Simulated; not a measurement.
Bader charge (e) of the atoms of the slab's upper half, from the top down, for a constructed model of the (100) surface of fcc Ag, a layer of Os in place of the second plane (bottom of the slab: a bare face, its two planes held).

Computed with PBE (plane waves to 420 eV, PAW).

Slab: 6 atoms, 10.4 Å thick at the start (thin: gaps and levels are the slab's own); k 13x13x1, smearing 0.1 eV, dipole-corrected; 2 atoms held, the rest relaxed; held to the start's symmetry, so lower structures may exist; no spin, no spin-orbit, no U. It is one candidate, not shown to be the stable structure of the face.

Task: The atoms and their depths (Å) are Ag6 0.00, Os5 1.89, Ag4 3.85. Give the Bader charge (e) of each.

Result: Ag6 0.01, Os5 -0.03, Ag4 0.01.
